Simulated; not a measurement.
A relaxation of the atoms of TiAl (P4mm, 2 atoms in the cell) with the unnamed code.

Level of theory: PBE (plane waves, PAW; the unnamed code).

The change in words: one atom moved by 0.15 angstrom; relax: default → atoms; relax.f_tol: default → 0.05 eV/Å. Reference geometry:
```
TiAl
1.0
    2.84415     0.00000     0.00000
    0.00000     2.84415     0.00000
    0.00000     0.00000     4.09035
Ti Al
1 1
Direct
  0.00000   0.00000   0.00000
  0.50000   0.50000   0.50000
```

Reference input (self-consistent single point, DFT, PBE, plane waves, default PAW files): basis.ecutwfc = 420 eV; kpoints.mp_grid.grid = 12 12 8; hamiltonian.xc = pbe; hamiltonian.pseudopotentials = {kind: paw} (the program's default PAW files); scf.occupations.method = gaussian; scf.occupations.width = 0.1 eV. This run's input differs from it in these lines:

```diff
@@ -7,3 +7,3 @@
   atoms:
-    - { symbol: Ti, position: [0.000000, 0.000000, 0.000000] }
+    - { symbol: Ti, position: [0.000000, 0.000000, 0.036672] }
     - { symbol: Al, position: [0.500000, 0.500000, 0.500000] }
@@ -18,2 +18,4 @@
   occupations: { method: gaussian, width: 0.1 }
+relax:
+  f_tol: 0.05
 output:
```

Output (repeated stretches shortened):

```
   [... SCF lines of the steps left out ...]
relax step   1: F+E_penalty+E_count = -3037.92098662 eV  Δ(F+E_penalty+E_count) = +0.000e0 eV  max|allowed force component| = 8.282e-1 eV/Å  Δτ_max = 0.0000 Å  (6 SCF iters, dr2 threshold 6.25e-5 eV, accepted)
relax step   2: F+E_penalty+E_count = -3037.97819702 eV  Δ(F+E_penalty+E_count) = -5.721e-2 eV  max|allowed force component| = 2.219e-1 eV/Å  Δτ_max = 0.0953 Å  (6 SCF iters, dr2 threshold 4.29e-5 eV, accepted)
relax step   3: F+E_penalty+E_count = -3037.98269645 eV  Δ(F+E_penalty+E_count) = -4.499e-3 eV  max|allowed force component| = 3.063e-3 eV/Å  Δτ_max = 0.0200 Å  (6 SCF iters, dr2 threshold 3.08e-6 eV, accepted)
relax step   4: F+E_penalty+E_count = -3037.98269645 eV  Δ(F+E_penalty+E_count) = -3.365e-11 eV  max|allowed force component| = 3.069e-3 eV/Å  Δτ_max = 0.0000 Å  (6 SCF iters, accepted)
the relaxation is at rest under the 8 symmetry operations that the run kept from its start: a minimum is not shown …
Free energy (F): -3037.982696 eV
Internal energy: -3037.974734 eV  (E = F + TS)
E sigma→0 (E₀):  -3037.978715 eV
Entropy (-TS):   -0.007963 eV (-3.981 meV/atom)
Fermi energy:    10.710599 eV
--- Forces (eV/Å), atoms counted from 1 ---
  atom   1  Ti     0.00000000     0.00000000     0.00306905
  atom   2  Al     0.00000000     0.00000000    -0.00306939
--- Stress (GPa, compression-positive) ---
       -2.065776       0.000000      -0.000000
        0.000000      -2.065776       0.000000
       -0.000000       0.000000      -2.093384
  P = ⅓ Tr σ = -2.0750 GPa (-20.750 kbar)
  The stress holds the Pulay correction. Without it, at fixed plane waves, as pw.x and ABINIT print it: P = -2.1184 GPa
--- Relaxed structure (4 steps of the walk, 4 accepted, 0 SCFs on fresh bases) ---
  F+E_penalty+E_count = -3037.98269645 eV   max|allowed force component| = 3.069e-3 eV/Å
  atoms:
    - { symbol: Ti, position: [-2.316640723773035e-83, 0.0, 0.018267448878857052] }
    - { symbol: Al, position: [0.5, 0.5, 0.518404551121143] }
```

The run converged.  The full log also holds: “iter 4 did not close the SCF: its close was put off for the readings that it lacked (scf_convergence_deferred on its scf_iter line)”. The full log also holds: “iter 2 did not close the SCF: its close was put off for the readings that it lacked (scf_convergence_deferred on its scf_iter line)”.

Summary of the result:
| Property | Value |
|---|---|
| Free energy E − TS (on the zero of these files) | -3037.9827 eV |
| Fermi level (on the code's own zero) | 10.71 eV |
| Pressure | -2.07 GPa |
| Largest force (vector length) | 0.003 eV/Å |
| Relaxation steps | 4 |

The starting cell has typed, rounded lattice constants, without a prior relaxation at this level. Its lattice was rescaled by up to half a per cent. For this run, on top of that: one atom moved by 0.15 angstrom. Spin polarisation is off. The relaxation keeps the symmetry of its start, so its end need not be a minimum. The unnamed code's pressure includes its estimate of the finite-basis (Pulay) stress.

Keys are those of the unnamed code.
